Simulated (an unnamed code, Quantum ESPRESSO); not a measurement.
A Quantum ESPRESSO input for a self-consistent single point of TaCuS2 (P6_3mc, 8 atoms in the cell) (DFT, LDA (PZ), plane waves, PSlibrary PAW (LDA) pseudopotentials):

```fortran
&CONTROL
   calculation = 'scf'
   prefix = 'pwscf'
   outdir = './tmp/'
   pseudo_dir = './'
   tprnfor = .true.
   tstress = .true.
/
&SYSTEM
   ibrav = 0
   celldm(1) = 6.37043730
   nat = 8
   ntyp = 3
   ecutwfc = 55
   ecutrho = 330
   occupations = 'smearing'
   smearing = 'fermi-dirac'
   degauss = 0.0073499
/
&ELECTRONS
   conv_thr = 1.0d-9
/
ATOMIC_SPECIES
Ta   180.9479  Ta.pz-spn-kjpaw_psl.1.0.0.UPF
Cu    63.5460  Cu.pz-dn-kjpaw_psl.1.0.0.UPF
S     32.0600  S.pz-n-kjpaw_psl.1.0.0.UPF
CELL_PARAMETERS {alat}
   1.00000000     0.00000000     0.00000000
  -0.50000000     0.86602540     0.00000000
   0.00000000     0.00000000     3.95459600
ATOMIC_POSITIONS {crystal}
Ta    0.66666667    0.33333333    0.74602000
Ta    0.33333333    0.66666667    0.24602000
Cu    0.66666667    0.33333333    0.96382000
Cu    0.33333333    0.66666667    0.46382000
S     0.66666667    0.33333333    0.36637000
S     0.33333333    0.66666667    0.86637000
S     0.33333333    0.66666667    0.62979000
S     0.66666667    0.33333333    0.12979000
K_POINTS {automatic}
8 8 2  0 0 0
```

Problem. Give the unnamed-code input for the same structure, mesh, smearing and functional.

Solution. One input that does it (others would too):

Unnamed-code input:
```yaml
crystal:
  lattice:
    - [3.371090, 0.000000, 0.000000]
    - [-1.685545, 2.919450, 0.000000]
    - [0.000000, 0.000000, 13.331300]
  atoms:
    - { symbol: Ta, position_ang: [1.685547, 0.973149, 9.945416] }
    - { symbol: Ta, position_ang: [-0.000002, 1.946301, 3.279766] }
    - { symbol: Cu, position_ang: [1.685547, 0.973149, 12.848974] }
    - { symbol: Cu, position_ang: [-0.000002, 1.946301, 6.183324] }
    - { symbol: S, position_ang: [1.685547, 0.973149, 4.884188] }
    - { symbol: S, position_ang: [-0.000002, 1.946301, 11.549838] }
    - { symbol: S, position_ang: [-0.000002, 1.946301, 8.395919] }
    - { symbol: S, position_ang: [1.685547, 0.973149, 1.730269] }
basis:
  ecutwfc: 420.0
kpoints:
  mp_grid: { grid: [8, 8, 2] }
hamiltonian:
  xc: lda
  pseudopotentials: { paw: { folder: ./paw }, kind: paw }
scf:
  occupations: { method: fermi_dirac, width: 0.1 }
output:
  forces: true
  eigenvalues: true
  stress: true
```

Basis, cutoffs, solver keys and any potentials are the target program's own. This input uses DFT, LDA (PW92), plane waves, PAW files made with PBE. LDA parametrisations can differ slightly between programs.

The starting cell comes from a database of computed structures (which also holds hypothetical and non-ambient phases and stackings), without a prior relaxation at this level.
